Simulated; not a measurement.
Alloy series in Cu3N

Consider Cu₃N (space group Pm-3m, No. 221).

Space group Pm-3m (No. 221); a = 3.7649 Å, b = 3.7649 Å, c = 3.7649 Å, α = 90.00°, β = 90.00°, γ = 90.00°

| atom | site | symmetry | x | y | z |
|---|---|---|---|---|---|
| N | 1a | m-3m | 0.0000 | 0.0000 | 0.0000 |
| Cu | 3d | 4/mm.m | 0.0000 | 0.0000 | 0.5000 |

The other end (x = 1) is Zn₃N (space group Pm-3m, No. 221; a hypothetical phase, not in the database extracts checked): 16.82 Å³/atom, gap zero; this end may not be an ambient phase.

Zn replaces a fraction x of Cu; each row is one arrangement (x, atoms in the cell, starting space group or random), fully relaxed.

Calculations: PBEsol/PAW, scalar-relativistic without spin-orbit coupling.

Candidates:
(a) x(Zn) = 0.667, 8 atoms, Pmm2
(b) x(Zn) = 0.333, 8 atoms, P4/mmm
(c) x(Zn) = 0.5, 8 atoms, Cmmm (arrangement C)
(d) x(Zn) = 0.333, 8 atoms, Pmma

For the base:

| Item | Result |
|---|---|
| Shortest interatomic distance | 1.882 Å |

Problem. Order them by shortest interatomic distance, highest first.

Solution. (d) x(Zn) = 0.333, 8 atoms, Pmma (1.902 Å), (b) x(Zn) = 0.333, 8 atoms, P4/mmm (1.848 Å), (a) x(Zn) = 0.667, 8 atoms, Pmm2 (1.837 Å), (c) x(Zn) = 0.5, 8 atoms, Cmmm (arrangement C) (1.827 Å)

These are small ordered cells, not random alloys; other orderings at the same x differ. Whether these cells are dynamically stable was not tested. All final runs are without spin polarisation. An odd electron count without spin: Zn3N and Zn3Cu3N2. Zn3N has a high density of states at the Fermi level and may be magnetic at this level. Under x(Zn) = 0.667, 8 atoms, Pmm2 the cell changed shape so far that it is another structure. Gaps under 0.05 eV, about the width of the smearing, are given as zero. A zero or small gap of Cu3N can be the functional's error rather than a property of the material.
